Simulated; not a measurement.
**O2 on the (0001) surface of wurtzite GaN (2x2 with 3 H on 4 top atoms; a constructed slab, bottom: 3 H on 4 bottom sites), one in a cell of 36 Å², started at the site 'top H #2'**

Host crystal: wurtzite GaN, with a band gap (PBE, scalar-relativistic without spin-orbit coupling).

The numbers are results of PBE with D3(BJ) dispersion (plane waves to 420 eV, PAW), not measurements.

Model: 48-atom slab, 13.8 Å thick at the start with caps and adatoms under the adsorbate (thin: gaps and levels are the slab's own), 4x4x1 mesh, Fermi-Dirac 0.01 eV, dipole correction, 23 atoms held, the rest relaxed; no symmetry held; spin-polarised from one start with parallel moments (other orders not tried), ending with about 2.0 μB a cell; orders that need a larger cell were not tried, no spin-orbit, no U. At the end no host atom lies within bonding distance. In D3-corrected PBE it is, or lies within 0.03 eV of, the lowest of the starts that converged.

The adsorption energy against O2(g) is -0.059 eV. The gap of the slab on its k-mesh is 1.89 eV. The highest filled level below the top vacuum level comes out as 6.81 eV and the change of the step from the bottom to the top vacuum level, against the clean slab is -0.016 eV. The energy released by relaxation is 0.24 eV and the height of the binding atom over the mean of the host atoms within 0.3 Å of the top one is 2.769 Å. The magnetic moment of the cell comes out as 2.00 μB. The nearest host atoms of the binding atom is H at 2.80 Å, H at 4.00 Å, H at 4.21 Å, the largest move of a host atom is 0.06 Å and the caution comes out as the clean host was not checked against rearrangement in a larger or rattled cell. The cost comes out as roughly 120 core-minutes.

A negative adsorption energy means that the adsorbate is more stable on the surface than in its reference.
